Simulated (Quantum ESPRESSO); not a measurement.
Quantum ESPRESSO run on MoPt2 (Imm2, 3 atoms in the cell): self-consistent single point.

Method of the run: PBEsol, GBRV 1.5 ultrasoft (PBESOL) pseudopotentials (plane waves; Quantum ESPRESSO).

```yaml
crystal:
  lattice:
    - [-1.38564, 1.99198, 4.17727]
    - [1.38564, -1.99198, 4.17727]
    - [1.38564, 1.99198, -4.17727]
  atoms:
    - { symbol: Mo, position: [0.00598, 0.00598, 0.00000] }
    - { symbol: Pt, position: [0.66334, 0.66334, 0.00000] }
    - { symbol: Pt, position: [0.33666, 0.33666, 0.00000] }
```

Reference input (self-consistent single point, DFT, PBEsol, plane waves, GBRV 1.5 ultrasoft (PBESOL) pseudopotentials): ecutwfc = 40 Ry; ecutrho = 320 Ry; occupations = smearing; smearing = gauss; degauss = 0.0073499 Ry; potentials = {Mo: mo_pbesol_v1.uspp.F.UPF, Pt: pt_pbesol_v1.4.uspp.F.UPF}; K_POINTS = automatic 7 7 7 0 0 0; conv_thr = 1e-11 Ry. This run's input differs from it in these lines:

```diff
@@ -18,2 +18,3 @@
     degauss = 0.0073499,
+    nbnd = 23,
 /
```

The program printed (abridged):

```
     Self-consistent Calculation

     iteration #  1     ecut=    40.00 Ry     beta= 0.70

---- Real-time Memory Report at c_bands before calling an iterative solver
           143 MiB given to the printing process from OS
            62 MiB allocation reported by mallinfo(arena+hblkhd)
------------------

     negative rho (up, down):  3.264E-01 0.000E+00

     total energy              =    -556.68675075 Ry
     estimated scf accuracy    <       5.70074919 Ry

     iteration #  2     ecut=    40.00 Ry     beta= 0.70

---- Real-time Memory Report at c_bands before calling an iterative solver
   [... lines left out ...]
           184 MiB given to the printing process from OS
            76 MiB allocation reported by mallinfo(arena+hblkhd)
------------------

     negative rho (up, down):  3.435E-01 0.000E+00

     total energy              =    -560.48064551 Ry
     estimated scf accuracy    <          1.8E-10 Ry

     iteration # 54     ecut=    40.00 Ry     beta= 0.70

---- Real-time Memory Report at c_bands before calling an iterative solver
           184 MiB given to the printing process from OS
            76 MiB allocation reported by mallinfo(arena+hblkhd)
------------------

     negative rho (up, down):  3.435E-01 0.000E+00
     End of self-consistent calculation

     the Fermi energy is    23.3560 ev

!    total energy              =    -560.48064551 Ry
     estimated scf accuracy    <          2.2E-12 Ry
     smearing contrib. (-TS)   =      -0.00000000 Ry
     internal energy E=F+TS    =    -560.48064551 Ry

     convergence has been achieved in  54 iterations

     negative rho (up, down):  3.435E-01 0.000E+00

     Forces acting on atoms (cartesian axes, Ry/au):

     atom    1 type  1   force =     0.00000000    0.00000000   -0.01177718
     atom    2 type  2   force =     0.00000000    0.00000000    0.01611875
     atom    3 type  2   force =     0.00000000    0.00000000   -0.00434157

     Total force =     0.020430     Total SCF correction =     0.000002

     negative rho (up, down):  3.435E-01 0.000E+00
          total   stress  (Ry/bohr**3)                   (kbar)     P=      -68.55
  -0.00023859   0.00000000   0.00000000          -35.10        0.00        0.00
   0.00000000  -0.00067344   0.00000000            0.00      -99.07        0.00
   0.00000000   0.00000000  -0.00048597            0.00        0.00      -71.49

   JOB DONE.
```

The run converged in 54 iterations. Against the reference run the free energy rises by 205 meV/atom, the pressure goes from -10.20 to -6.86 GPa and the largest force goes from 0.315 to 0.414 eV/Å. These shifts are an artefact of too few bands: 23 bands hold just the 46 electrons, so every band is filled at every k-point and the smearing has no empty states to work with, which is wrong for a metal. The reference run had 28 bands. The full log also holds: “c_bands:  1 eigenvalues not converged”. The full log also holds: “c_bands:  2 eigenvalues not converged”.

The starting cell comes from a database of computed structures (which also holds hypothetical and non-ambient phases and stackings), without a prior relaxation at this level. Its lattice was rescaled by up to half a per cent. One atom was moved a little off its site on purpose. Spin-orbit coupling is off. Spin polarisation is off. With a pressure of about -10 GPa in the reference run the cell is away from its equilibrium volume at this level.

Cost on one core of a shared machine: roughly 7 min.
